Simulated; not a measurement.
Results of PBEsol-D3(BJ) (PAW) for spinel HgCr2O4.

From the output:

```
Crystal: 14 atoms, lattice volume = 159.150 Å³
Basis set: ecut = 520 eV, 4279 PW (Γ), exchange–correlation on 96×96×96 points (8 copies of the dense FFT grid, shifted against one another)
Bands: 94, of which v1, the nominal top of the filled ones, is band 72 counted from 1 (71 counted from 0)
Symmetry: 48 space group operations
Space group: Fd-3m (ITA 227), of the structure as read, at distance tolerance 5.4e-5 Å
k-points: 29 of 512
Initial density: superposition of atomic densities (chi_scale 0.1, normalization cell, long waves kept (reshape's long-wave potential 0.09 eV rms))
Functional: x = pbesol(κ = 0.804, μ = 0.12345679012345678), c = pbesol(β = 0.046)
spin=Collinear: Resta preconditioning applied to the charge; magnetization (m = ρ↑ − ρ↓) channel mixes plain (no charge-response kernel on spin).
SCF 1 converged in 12 iterations: F = -45222.744575 eV  dr2 = 1.84e-10
SCF converged after 12 iterations
Magnetization: 11.9882 μB (77.9941 up, 66.0059 down)
Free energy (F): -45222.744575 eV
Internal energy: -45222.744206 eV  (E = F + TS)
E sigma→0 (E₀):  -45222.744390 eV
Fermi energy:    12.662584 eV
--- Forces (eV/Å), atoms counted from 1 ---
  atom   1  Cr     0.00000000     0.00000000     0.00000000
  atom   2  Cr     0.00000000     0.00000000    -0.00000000
  atom   3  Cr     0.00000000    -0.00000000    -0.00000000
  atom   4  Cr     0.00000000    -0.00000000    -0.00000000
  atom   5  Hg    -0.00000000     0.00000000     0.00000000
  atom   6  Hg    -0.00000000    -0.00000000    -0.00000000
  atom   7  O     -0.00359735     0.00359735    -0.00359735
  atom   8  O     -0.00359735     0.00359735     0.00359735
  atom   9  O     -0.00359735    -0.00359735     0.00359735
  atom  10  O      0.00359735    -0.00359735     0.00359735
  atom  11  O      0.00359735     0.00359735     0.00359735
  atom  12  O     -0.00359735    -0.00359735    -0.00359735
  atom  13  O      0.00359735    -0.00359735    -0.00359735
  atom  14  O      0.00359735     0.00359735    -0.00359735
--- Stress (GPa, compression-positive) ---
       -0.013835       0.000000       0.000000
        0.000000      -0.013835      -0.000000
       -0.000000      -0.000000      -0.013835
  P = ⅓ Tr σ = -0.0138 GPa (-0.138 kbar)
```

### Question
Write an input file that could have produced this run (the log leaves some choices open).

### Answer
Several could match; the one computed here: 
Input:
```yaml
crystal:
  lattice:
    - [0.0, 4.3012264031, 4.3012264031]
    - [4.3012264031, 0.0, 4.3012264031]
    - [4.3012264031, 4.3012264031, 0.0]
  atoms:
    - { symbol: Cr, position: [0.625, 0.125, 0.625], spin: 3.0 }
    - { symbol: Cr, position: [0.125, 0.625, 0.625], spin: 3.0 }
    - { symbol: Cr, position: [0.625, 0.625, 0.125], spin: 3.0 }
    - { symbol: Cr, position: [0.625, 0.625, 0.625], spin: 3.0 }
    - { symbol: Hg, position: [0.0, 0.0, 0.0], spin: 0.0 }
    - { symbol: Hg, position: [0.25, 0.25, 0.25], spin: 0.0 }
    - { symbol: O, position: [0.396219995, 0.8113400149, 0.396219995], spin: 0.0 }
    - { symbol: O, position: [0.4386599851, 0.853780005, 0.853780005], spin: 0.0 }
    - { symbol: O, position: [0.396219995, 0.396219995, 0.8113400149], spin: 0.0 }
    - { symbol: O, position: [0.853780005, 0.4386599851, 0.853780005], spin: 0.0 }
    - { symbol: O, position: [0.396219995, 0.396219995, 0.396219995], spin: 0.0 }
    - { symbol: O, position: [0.853780005, 0.853780005, 0.853780005], spin: 0.0 }
    - { symbol: O, position: [0.8113400149, 0.396219995, 0.396219995], spin: 0.0 }
    - { symbol: O, position: [0.853780005, 0.853780005, 0.4386599851], spin: 0.0 }
basis:
  ecutwfc: 520
  ecutrho_ratio: 4
  xc_grid: 2
kpoints:
  mp_grid: { grid: [8, 8, 8] }
  band_path:
    path:
      - [0.0, 0.0, 0.0]
      - [0.071429, 0.0, 0.071429]
      - [0.142857, 0.0, 0.142857]
      - [0.214286, 0.0, 0.214286]
      - [0.285714, 0.0, 0.285714]
      - [0.357143, 0.0, 0.357143]
      - [0.428571, 0.0, 0.428571]
      - [0.5, 0.0, 0.5]
      - [0.625, 0.25, 0.625]
      - [0.375, 0.375, 0.75]
      - [0.321429, 0.321429, 0.642857]
      - [0.267857, 0.267857, 0.535714]
      - [0.214286, 0.214286, 0.428571]
      - [0.160714, 0.160714, 0.321429]
      - [0.107143, 0.107143, 0.214286]
      - [0.053571, 0.053571, 0.107143]
      - [0.083333, 0.083333, 0.083333]
      - [0.166667, 0.166667, 0.166667]
      - [0.25, 0.25, 0.25]
      - [0.333333, 0.333333, 0.333333]
      - [0.416667, 0.416667, 0.416667]
      - [0.5, 0.5, 0.5]
      - [0.5, 0.4375, 0.5625]
      - [0.5, 0.375, 0.625]
      - [0.5, 0.3125, 0.6875]
      - [0.5, 0.25, 0.75]
      - [0.5, 0.166667, 0.666667]
      - [0.5, 0.083333, 0.583333]
    npoints: 1
hamiltonian:
  xc: pbesol
  dispersion: d3bj
  pseudopotentials: { kind: paw }
scf:
  occupations: { method: fermi_dirac, width: 0.01 }
  convergence: { dr2_threshold: 0.0000000014 }
output:
  forces: true
  stress: true
  eigenvalues: true
  write_bands: true
magnetization:
  spin_polarized: true
```

The PAW data were made under PBE.

The run is spin-polarised with parallel starting moments, which need not be the measured order.

Note: the magnetic order was assumed, not searched for or taken from measurement. Note: functionals without U or exact exchange can leave correlated insulators metallic, so the missing gap need not be real.

Cost on a shared machine: about 80 core-seconds (a rough figure).
